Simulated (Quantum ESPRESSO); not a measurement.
## Input and output of a self-consistent single point for AlP (F-43m, 2 atoms in the cell) (Quantum ESPRESSO)

Computed with PBE, PseudoDojo standard norm-conserving (PBE) pseudopotentials (plane waves; Quantum ESPRESSO).

This input was run:

```fortran
&control
   calculation = 'scf',
   outdir = './out',
   pseudo_dir = './',
   tprnfor = .true.,
   tstress = .true.,
/
&system
   ibrav = 2,
   A = 5.445058000,
   nat = 2,
   ntyp = 2,
   ecutwfc = 45,
   occupations = 'smearing',
   smearing = 'gauss',
   degauss = 0.00147,
/
&electrons
   conv_thr = 1.0d-10,
/
ATOMIC_SPECIES
Al    26.9815  Al.upf
P     30.9738  P.upf
ATOMIC_POSITIONS angstrom
Al    0.000000000    0.000000000    0.000000000
P    -4.083793500    4.083793500    4.083793500
K_POINTS automatic
8 8 8  0 0 0
```

The program printed (abridged):

```
     G-vector sticks info
     --------------------
     sticks:   dense  smooth     PW     G-vecs:    dense   smooth      PW
     Sum         649     649    199                11017    11017    1917

     bravais-lattice index     =            2
     lattice parameter (alat)  =      10.2897  a.u.
     unit-cell volume          =     272.3605 (a.u.)^3
     number of atoms/cell      =            2
     number of atomic types    =            2
     number of electrons       =         8.00
     number of Kohn-Sham states=            8
     kinetic-energy cutoff     =      45.0000  Ry
     charge density cutoff     =     180.0000  Ry
     scf convergence threshold =      1.0E-10
     mixing beta               =       0.7000
     number of iterations used =            8  plain     mixing
     Exchange-correlation= PBE
                           (   1   4   3   4   0   0   0)

     crystal axes: (cart. coord. in units of alat)
               a(1) = (  -0.500000   0.000000   0.500000 )
               a(2) = (   0.000000   0.500000   0.500000 )
               a(3) = (  -0.500000   0.500000   0.000000 )

     reciprocal axes: (cart. coord. in units 2 pi/alat)
               b(1) = ( -1.000000 -1.000000  1.000000 )
               b(2) = (  1.000000  1.000000  1.000000 )
               b(3) = ( -1.000000  1.000000 -1.000000 )

     ./Al.upf
     Pseudo is Norm-conserving + core correction, Zval =  3.0
     Using radial grid of 1876 points,  6 beta functions with:

     ./P.upf
     Pseudo is Norm-conserving + core correction, Zval =  5.0
     Using radial grid of 1298 points,  6 beta functions with:

     atomic species   valence    mass     pseudopotential
     Al                3.00    26.98150     Al( 1.00)
     P                 5.00    30.97380     P ( 1.00)

     24 Sym. Ops. (no inversion) found

   Cartesian axes

     site n.     atom                  positions (alat units)
         1        Al     tau(   1) = (   0.0000000   0.0000000   0.0000000  )
         2        P      tau(   2) = (  -0.7500000   0.7500000   0.7500000  )

     number of k points=    29  Gaussian smearing, width (Ry)=  0.0015
                       cart. coord. in units 2pi/alat
        k(    1) = (   0.0000000   0.0000000   0.0000000), wk =   0.0039062
        k(    2) = (  -0.1250000   0.1250000  -0.1250000), wk =   0.0312500
        k(    3) = (  -0.2500000   0.2500000  -0.2500000), wk =   0.0312500
   [... 26 lines left out ...]

     Dense  grid:    11017 G-vectors     FFT dimensions: (  32,  32,  32)

     Initial potential from superposition of free atoms

     starting charge       7.9974, renormalised to       8.0000

     Self-consistent Calculation

     iteration #  1     ecut=    45.00 Ry     beta= 0.70
     Davidson diagonalization with overlap
     ethr =  1.00E-02,  avg # of iterations =  4.9

     total energy              =     -18.55484577 Ry
     estimated scf accuracy    <       0.09330982 Ry

     iteration #  2     ecut=    45.00 Ry     beta= 0.70
     Davidson diagonalization with overlap
     ethr =  1.17E-03,  avg # of iterations =  2.0

     total energy              =     -18.57432408 Ry
     estimated scf accuracy    <       0.01271947 Ry

     iteration #  3     ecut=    45.00 Ry     beta= 0.70
     Davidson diagonalization with overlap
     ethr =  1.59E-04,  avg # of iterations =  2.7

     total energy              =     -18.57655380 Ry
     estimated scf accuracy    <       0.00050464 Ry

   [... 3 blocks of this kind left out ...]

     iteration #  7     ecut=    45.00 Ry     beta= 0.70
     Davidson diagonalization with overlap
     ethr =  1.92E-11,  avg # of iterations =  4.3

     total energy              =     -18.57661081 Ry
     estimated scf accuracy    <          9.1E-10 Ry

     iteration #  8     ecut=    45.00 Ry     beta= 0.70
     Davidson diagonalization with overlap
     ethr =  1.14E-11,  avg # of iterations =  2.0

     End of self-consistent calculation

          k = 0.0000 0.0000 0.0000 (  1411 PWs)   bands (ev):

    -6.4453   5.1108   5.1108   5.1108   8.4647   9.6804   9.6804   9.6804

          k =-0.1250 0.1250-0.1250 (  1399 PWs)   bands (ev):

    -6.2715   3.8836   4.9614   4.9614   8.8590   9.9654   9.9654  10.2304

   [... 27 blocks of this kind left out ...]

     the Fermi energy is     6.3367 ev

!    total energy              =     -18.57661081 Ry
     estimated scf accuracy    <          1.7E-12 Ry
     smearing contrib. (-TS)   =      -0.00000000 Ry
     internal energy E=F+TS    =     -18.57661081 Ry

     The total energy is F=E-TS. E is the sum of the following terms:
     one-electron contribution =       3.38795861 Ry
     hartree contribution      =       1.83337082 Ry
     xc contribution           =      -6.31016671 Ry
     ewald contribution        =     -17.48777353 Ry

     convergence has been achieved in   8 iterations

     Forces acting on atoms (cartesian axes, Ry/au):

     atom    1 type  1   force =     0.00000000    0.00000000    0.00000000
     atom    2 type  2   force =     0.00000000    0.00000000    0.00000000

     Total force =     0.000000     Total SCF correction =     0.000000

          total   stress  (Ry/bohr**3)                   (kbar)     P=       29.76
   0.00020231  -0.00000000   0.00000000           29.76       -0.00        0.00
   0.00000000   0.00020231  -0.00000000            0.00       29.76       -0.00
   0.00000000  -0.00000000   0.00020231            0.00       -0.00       29.76

   JOB DONE.
```

The run converged in 8 iterations.

The starting cell comes from a database of computed structures (which also holds hypothetical and non-ambient phases and stackings), without a prior relaxation at this level. Its lattice was rescaled by a random factor within 2.5 % of one.
